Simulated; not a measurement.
Base system: Eu in the bcc (W type) structure (space group Im-3m, No. 229; a = 4.388 Å; ferromagnetic; relaxed with 0.1 eV smearing). Axes: x, y, z lie along the cube axes.

Method: PBE, PAW, 420 eV (no SOC).

Before the change:

| Quantity | Result |
|---|---|
| Shortest interatomic distance | 3.801 Å |
| Largest site moment | 7.03 μB |

It is then changed as follows: uniaxial stress, 1 GPa compression along x; all other stress components relax to zero.

Predict the new shortest interatomic distance.

The shortest interatomic distance falls by 0.0151 Å, from 3.801 Å to 3.785 Å.

What happens to the largest site moment?

The largest site moment is nearly the same (7.03 μB against 7.05 μB).

What does the calculation give for the strain response after the change?

The strain response (xx, yy, zz) comes out as (−8.44, +3.39, +3.39) %.

Predict the new energy relative to the base.

The energy increases by 8.4 meV/atom.

The magnetic state is the one reached from the starting moments; the real material's order can differ, and small cells can't hold many antiferromagnetic ones. The state of the 4f shell was not checked for lower solutions. Beyond what the load breaks, stability against distortions was not tested.
